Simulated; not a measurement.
The reference is ZnSe in the zinc blende structure (space group F-43m, No. 216; a = 5.733 Å). Axes: x, y, z lie along the cube axes.

Computed with PBE, no spin-orbit coupling.

Base values:

- Electron mass: 0.090 mₑ (at Γ)
- Gap character: direct at Γ
- Valence-band top at Γ: 0.00, 0.00, 0.00 eV

One thing is altered: uniaxial strain ε_xx = −0.59 %, all other strain components held at zero; the atoms relax in the strained cell.

Problem. How does this affect the electron mass?

Solution. The electron mass becomes 0.091 mₑ (at Γ) (base: 0.090 mₑ (at Γ)).

Problem. Predict the new gap character.

Solution. The gap character remains direct at Γ.

Problem. What happens to the stress?

Solution. The stress (xx, yy, zz, yz, xz, xy; compression positive) comes out as (0.47, 0.27, 0.27, 0.00, 0.00, 0.00) GPa.

Problem. What does the calculation give for the valence-band top at Γ after the change?

Solution. The valence-band top at Γ (three highest levels, from the VBM) goes from 0.00, 0.00, 0.00 eV to 0.00, -0.02, -0.02 eV.

Masses are band curvatures over ±0.01 Å⁻¹ around the edge. No phonon test of stability was made. k-point labels follow each cell's own Brillouin zone.
